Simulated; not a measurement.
Antifluorite Na₂O was calculated with PBE0-D3(BJ) (PAW).

Settings: plane-wave cutoff 460 eV, 8×8×8 k mesh, Fermi–Dirac smearing 0.01 eV, scalar-relativistic PAW data made under PBE.

Energies at three volumes about the minimum:

```tsv
V (Å³/atom)	E − E_lowest (meV/atom)
12.847	1.01
13.110	0.00
13.437	1.44
```

**Question.** Fit a parabola by hand: where is the minimum, what lattice constant follows, and what is the bulk modulus?

**Answer.** Slopes: (0.00 − 1.01)/(13.110 − 12.847) = -3.840 and (1.44 − 0.00)/(13.437 − 13.110) = 4.404 meV/Å³. Curvature E″ = 2 × (4.404 − (-3.840))/(13.437 − 12.847) = 27.946 meV/Å⁶. From the middle of the first interval, the slope vanishes at V0 = 12.9785 − (-3.840)/27.946 = 13.116 Å³/atom. B = V0 E″ = 13.116 × 27.946 meV/Å³ × 0.1602 GPa per meV/Å³ = 58.7 GPa. With 12 atoms in the cube, a = (12 × 13.116)^(1/3) = 5.399 Å. The full Birch–Murnaghan fit to all volumes gives V0 = 13.111 Å³/atom and B0 = 59.1 GPa.

Measured, for comparison: lattice constant a 5.55 Å (room temperature, no zero-point or thermal correction; as tabulated in Shukla et al. (1998), arXiv:cond-mat/9803380).

The program is a first-principles code.
